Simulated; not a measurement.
**CdS, response to strain and stress**

Take CdS in the zinc blende structure (space group F-43m, No. 216; a = 5.927 Å) as the base. Axes: x, y, z lie along the cube axes.

Strains are applied to the cell and any free atomic positions relax; under stress the whole cell relaxes.

Computed with plane-wave PAW DFT at the PBE level (unnamed code 420 eV), without spin-orbit coupling, earlier PAW set.

Candidates:
(a) uniaxial stress, 2 GPa tension along z
(b) uniaxial strain ε_zz = +1.82 %
(c) tensor shear ε_yz = −3.81 %

Base values:

```
Item        Value
--------  -------
Band gap  1.04 eV
```

**Question.** Order them by band gap, highest first.

**Answer.** (b) uniaxial strain ε_zz = +1.82 % (0.98 eV), (a) uniaxial stress, 2 GPa tension along z (0.91 eV), (c) tensor shear ε_yz = −3.81 % (0.85 eV)

Stability under load was not tested beyond the relaxation.
